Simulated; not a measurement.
Consider the following.

```
CELL_PARAMETERS angstrom
      0.00000     2.65339     2.66665
      2.65339     0.00000     2.66665
      2.65339     2.65339     0.00000
ATOMIC_POSITIONS crystal
  K  0.00000 0.00000 0.00000
  F  0.50000 0.50000 0.50000
```

No spin polarisation.

Calculations: plane-wave PAW DFT at the PBEsol level (unnamed code 420 eV), scalar-relativistic without spin-orbit coupling. Γ-centred 11×11×11 mesh, Fermi–Dirac width 0.05 eV.

### Question
What is the computed band gap?

### Answer
6.12 eV.

### Question
Estimate the electron mass.

### Answer
0.54 mₑ (at Γ).

### Question
What is the computed gap character?

### Answer
Direct at Γ.

The cells carry an imposed strain or load. Effective masses come from finite differences of ±0.01 Å⁻¹. No phonon test of stability was made. The cell was made from KF in the rock salt structure (space group Fm-3m, No. 225) by this change: uniaxial strain ε_zz = +0.50 %.
